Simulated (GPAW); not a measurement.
A self-consistent single point of RhCl₃ (C2/m, 8 atoms in the cell) with GPAW.

Computed with PBEsol, GPAW PAW datasets PBEsol (made by gpaw-setup) (plane waves; GPAW 25.7.0).

```xyz
8
Lattice="3.0003 -5.1966 0.0000 3.0003 5.1966 0.0000 -1.9599 0.0000 5.8831" Properties=species:S:1:pos:R:3 pbc="T T T"
Rh     3.0003     3.4646     0.0000
Rh     3.0003    -3.4646     0.0000
Cl     4.0541    -1.8262     1.3129
Cl    -0.0134     1.8262     4.5702
Cl    -0.0134    -1.8262     4.5702
Cl     4.0541     1.8262     1.3129
Cl     3.1491     0.0000     4.5664
Cl     0.8916     0.0000     1.3168
```

Reference input (self-consistent single point, DFT LDA (Perdew-Wang 92), plane waves, GPAW PAW datasets LDA (gpaw-data 1.0.1)): mode = pw; ecut = 600 eV; xc = LDA; kpts = 4 4 3; mesh shift (steps) = 0 0 0; occupations.name = fixed-uniform; nbands = -6; convergence.density = 1e-05 e/electron; convergence.energy = 1e-05 eV/electron; convergence.bands = -4; symmetry.symmorphic = false; symmetry.tolerance = 0.0005. This run's input differs from it in these lines:

```diff
@@ -19,3 +19,3 @@
 calc = GPAW(mode={'name': 'pw', 'ecut': 600},
-            xc='LDA',
+            xc='PBEsol',
             kpts={'size': (4, 4, 3), 'gamma': True},
```

Its files differ too (potentials: GPAW PAW datasets PBEsol (made by gpaw-setup)).

The program printed (abridged):

```
     iter     time        total  log10-change:
                         energy   eigst   dens
iter:   1 --:--:--   -35.061086   +0.22
iter:   2 --:--:--   -34.678312   -0.66  -1.38
iter:   3 --:--:--   -33.568782   -1.18  -1.40
iter:   4 --:--:--   -33.466768   -1.79  -1.49
iter:   5 --:--:--   -33.336622   -1.54  -1.55
   [... 4 lines left out ...]
iter:  10 --:--:--   -33.240981   -3.31  -2.90
iter:  11 --:--:--   -33.238466   -4.48  -2.55
iter:  12 --:--:--   -33.237268   -4.51  -2.67
iter:  13 --:--:--   -33.237204   -5.16  -2.77
iter:  14 --:--:--   -33.236619c  -4.87  -2.75
iter:  15 --:--:--   -33.235633   -4.25  -2.80
   [... lines left out ...]
iter:  19 --:--:--   -33.235421c  -5.94  -3.68
iter:  20 --:--:--   -33.235411c  -6.30  -3.83
iter:  21 --:--:--   -33.235408c  -7.15  -3.94
iter:  22 --:--:--   -33.235407c  -6.36  -3.97
iter:  23 --:--:--   -33.235406c  -6.79  -4.09
iter:  24 --:--:--   -33.235405c  -7.91c -4.26
iter:  25 --:--:--   -33.235405c  -7.78c -4.38
iter:  26 --:--:--   -33.235405c  -7.92c -4.47
iter:  27 --:--:--   -33.235405c  -8.22c -4.51
iter:  28 --:--:--   -33.235405c  -7.69c -4.60
iter:  29 --:--:--   -33.235405c  -8.44c -4.86
iter:  30 --:--:--   -33.235405c  -8.24c -4.98
iter:  31 --:--:--   -33.235405c  -8.71c -5.14c
Converged after 31 iterations.

Dipole moment: (-0.000000, -0.000000, 0.000000) |e|*Ang

Energy contributions relative to reference atoms: (reference = -335355.948028)

Kinetic:         +4.207611
Potential:       -9.599686
External:        +0.000000
XC:             -27.808705
Entropy (-ST):   +0.000000
Local:           -0.034625
SIC:             +0.000000
--------------------------
Free energy:    -33.235405
Extrapolated:   -33.235405

Showing only first 2 kpts
 Kpt  Band  Eigenvalues  Occupancy
  0    34      2.43668    2.00000
  0    35      2.48857    2.00000
  0    36      4.29194    0.00000
  0    37      4.42239    0.00000

  1    34      2.44573    2.00000
  1    35      2.47135    2.00000
  1    36      4.32730    0.00000
  1    37      4.38859    0.00000

Fermi level: 3.47270

Gap: 1.449 eV
Transition (v -> c):
   [... lines left out ...]
Direct gap: 1.535 eV
   [... lines left out ...]
  2 Cl    0.05562   -0.10438   -0.22921
  3 Cl   -0.05562    0.10438    0.22921
  4 Cl   -0.05562   -0.10438    0.22921
  5 Cl    0.05562    0.10438   -0.22921
  6 Cl    0.12572    0.00000    0.23551
  7 Cl   -0.12572    0.00000   -0.23551

Stress tensor:
     0.009081    -0.000000    -0.000123
    -0.000000     0.009228    -0.000000
    -0.000123    -0.000000     0.009445
Stress (GPa, Voigt): [ 1.4549  1.4784  1.5133 -0.     -0.0198 -0.    ]
```

The run converged in 31 iterations. GPAW prints stress with tension positive. Against the reference run the pressure goes from -4.24 to -1.48 GPa, the largest force goes from 0.516 to 0.267 eV/Å and the gap on the mesh goes from 1.384 to 1.449 eV.

The starting cell comes from a database of computed structures (which also holds hypothetical and non-ambient phases and stackings), without a prior relaxation at this level.

Cost on one core of a shared machine: roughly 3 min.
